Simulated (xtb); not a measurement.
xtb 6.7.1, GFN2-xTB: Ga(Me)3(NH3) (N.[CH3][Ga]([CH3])[CH3]), 17 atoms. The geometry is a generated start, not checked to be a minimum at this level.

```
Quantity                                                                                                        Value
------------------------  -------------------------------------------------------------------------------------------
method                                                                                                       GFN2-xTB
--acc                                                                                                     1 (default)
--etemp (K)                                                                                             300 (default)
detailed input (--input)  none: ANC optimiser, Lindh (1995) Hessian, microcycle=20, maxdispl=1.0, hlow=0.01 (default)
basis functions                                                                                                    38
valence electrons                                                                                                  32
```

```xyz
17

Ga    -0.2746     0.1410     0.2237
C      0.0028     2.1369    -0.1017
H      1.0127     2.3707    -0.4558
H     -0.1455     2.7095     0.8196
H     -0.7004     2.5358    -0.8391
C      0.4360    -0.6577     1.9599
H      1.4285    -0.2733     2.2148
H      0.5052    -1.7495     1.9203
H     -0.2174    -0.4167     2.8038
C     -1.8215    -0.7879    -0.7288
H     -2.7863    -0.4022    -0.3873
H     -1.8350    -1.8676    -0.5533
H     -1.7908    -0.6305    -1.8116
N      1.3573    -0.6735    -1.1097
H      1.3261    -1.6889    -1.0846
H      2.2772    -0.3741    -0.7997
H      1.2255    -0.3722    -2.0706
```

The structure is relaxed from this start with --opt LEVEL for the levels crude, sloppy, loose, lax, normal, tight, vtight, extreme, once each. Up to the end of the extreme run atoms move by at most 0.61 Å along an axis.

Q: What is the loosest level that ends within 5 meV of the extreme run, and how many cycles does it take?

A: normal: 29 cycles against 44, ending 0.17 meV above.

| level | cycles | energy above the extreme run (meV) | gradient norm (eV/Å) |
|---|---|---|---|
| crude | 1 | 16 | 0.070 |
| sloppy | 1 | 16 | 0.070 |
| loose | 1 | 16 | 0.070 |
| lax | 1 | 16 | 0.070 |
| normal | 29 | 0.17 | 0.017 |
| tight | 30 | 0.15 | 0.021 |
| vtight | 43 | under 0.01 | 0.0033 |
| extreme | 44 | — | 0.0011 |
